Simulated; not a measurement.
For ZrTa (model structure, Pmma, No. 51, 4 atoms in the cell), PBE (plane waves, PAW) gives:

| Quantity | Value |
|---|---|
| bulk modulus | 119 GPa |
| cohesive energy | 7.01 eV/atom |

Q: What does r²SCAN (plane waves, PAW) give for the same quantities?

A: 
- bulk modulus: 123 GPa (rises by 3.4 %)
- cohesive energy: 6.64 eV/atom (drops by 0.37 eV/atom)

Changes are worked out from the printed values.

Unless a cell is named, each level is at its own relaxed cell (PBE 20.71, r²SCAN 20.66 Å³/atom).

Levels without +SOC leave out spin–orbit coupling, which shifts energies and cells of such heavy elements.

Caveats: the bulk modulus is −V dP/dV from two relaxed cells at ±2 % in volume (PBE, r²SCAN). The program's density-functional and Hartree–Fock values are scalar-relativistic unless marked +SOC, with PAW data made under PBE. Cohesive energies are against free spin-polarised atoms; the r²SCAN run of the Zr atom ended with 4 μB (a quintet), while the real atom's ground state is a triplet with 2 μB.

A model structure was made by putting elements into a prototype or built by hand; it is no filed structure, need not be a known phase, and can be a saddle point held by its symmetry.
